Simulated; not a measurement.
The reference is Nb2O5 (space group C2/m, No. 12; a = 12.867 Å, b = 3.820 Å, c = 3.960 Å, α = γ = 90.00°, β = 90.67°; a cell from a computed database, its experimental status unchecked).

Level of theory: PBEsol/PAW, no spin-orbit coupling, earlier PAW set.

For the base:

The gap between the host's bands comes out as 2.19 eV. The gap character is indirect, L₂ → Y₂.

Perturbation: 0.292 holes added to each cell, a density of 3.0×10^21 cm⁻³, with a uniform compensating background at fixed cell and a 300 K Fermi–Dirac width.

Question: What happens to the Fermi level from band edge?

Answer: The Fermi level relative to the doped band's edge (positive inside the band; to 0.05 eV) amounts to +0.15 eV.

Question: How does this affect the largest internal atomic displacement?

Answer: The largest internal atomic displacement amounts to 0.020 Å.

Question: How does this affect the gap between the host's bands?

Answer: The gap between the host's bands increases by 0.026 eV to 2.21 eV.

Question: What does the calculation give for the gap character after the change?

Answer: The gap character stays indirect, L₂ → Y₂.

Charged cell with a jellium background: band edges are those of the host's band count, energies are not comparable with the neutral cell, and many-body gap narrowing is missing. Stability against distortions was not tested.
